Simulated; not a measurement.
```
CELL_PARAMETERS angstrom
      2.78834     0.00000     0.00000
     -1.39417     2.41477     0.00000
      0.00000     0.00000    16.34294
ATOMIC_POSITIONS crystal
  Pt 0.00000 0.00000 0.00122
  Pt 0.66667 0.33333 0.14389
  Pt 0.33333 0.66667 0.28469
  Pt 0.00000 0.00000 0.42735
  Pt 0.33333 0.66667 0.57179
  Pt 0.00000 0.00000 0.71429
  Pt 0.66667 0.33333 0.85678
```

The numbers are results of PBE (plane waves to 420 eV, PAW), not measurements. No spin–orbit coupling. Its k-point mesh 27×27×7, Fermi–Dirac width 0.1 eV.

Problem. Which polytype is this, and how does it compare with the cubic form?

Solution. Pt 7H (hcchhch), stacking ACBABAC, hexagonality 57 %, space group P-3m1 (a stacking that need not occur in nature); +35 meV/atom against 3C, layer spacing over a = 0.8373 (ideal 0.8165).
